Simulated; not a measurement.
**beta Ga2O3: the defect Ge on the Ga site (broken-bond start)**

Level of theory: PBE, PAW (plane waves to 420 eV). A supercell of 120 sites (1×3×2 repeats of a cell of 20 atoms) was used; the energies come from a 2×2×2 shifted sampling of its zone. Sites at the start: the Ga(2) site; started 0.95 Å off site, one bond broken. Finite-size correction: monopole term and site-potential alignment. Dielectric constants: PBE linear response of the host. Host gap at this level: 2.01 eV. Finite-size and sampling errors can reach tenths of an eV here. The semilocal functional narrows the gap, so deep levels can fall outside it. Spin–orbit coupling is left out. Each state is the lowest found from its start.

Charges with a result: +1, 0, −1. Others weren't obtained, and one of them could lie lower, also by skipping a charge.

| charge | moment (μB) | point group | largest move off a lattice site (Å) | image correction with alignment (eV) |
|---|---|---|---|---|
| +1 | not spin-polarised | Cs | 0.09 | 0.16 |
| 0* | quenched | Cs | 0.08 | – |
| −1† | not spin-polarised | – | 0.07 | 0.04 |

* At this level the carrier isn't localised at the defect: at charge 0 electrons occupy the conduction band. Such a state is shallow or no state of the defect, and this cell gives it no level.

† Not settled in this cell, so no level is given: charge −1: carriers not clearly localised, level within 0.1 eV of a band edge or past it.

Point groups are those of the whole cell at tolerances of 0.03 and 0.1 Å ("near" where only the looser one holds); none is given for unsettled states.

Starting moments that weren't kept: charge 0 began with 1 μB and ended with 0.0.

Not the lowest form: the same atoms on another site or from another start ended lower, by 0.11 eV at charge +1.

Flagged in the runs: a doubtful potential alignment, a host whose relaxation on this sampling wasn't shown to rest.
